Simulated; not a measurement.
Hexagonal (lonsdaleite) Si, space group P6_3/mmc.

The geometry comes from a PBE relaxation.

```
Si
1.0
    3.85150     0.00000     0.00000
   -1.92575     3.33550     0.00000
    0.00000     0.00000     6.36486
Si
4
Direct
  0.33333   0.66667   0.06293
  0.66667   0.33333   0.93707
  0.66667   0.33333   0.56293
  0.33333   0.66667   0.43707
```

Level of theory: HSE06 (plane waves to 420 eV, PAW). Spin–orbit coupling is left out. Its k-point mesh 6×6×3, Fermi–Dirac width 0.01 eV. HSE06 ran on meshes of its own (6×6×3); its edges and gaps are taken over the mesh and over extra points off it, mostly where PBE has its edges.

Problem. List the levels next to the gap at (0.000, 0.500, 0.000) of this cell's own (folded) zone, from the top of the valence band (the table ends after a fixed count of bands, which can cut a degenerate set).

Solution. 
```csv
band,E − E_v (eV)
v4,-5.019
v3,-3.303
v2,-3.131
v1,-1.557
c1,1.003
c2,3.046
c3,3.664
c4,3.898
```
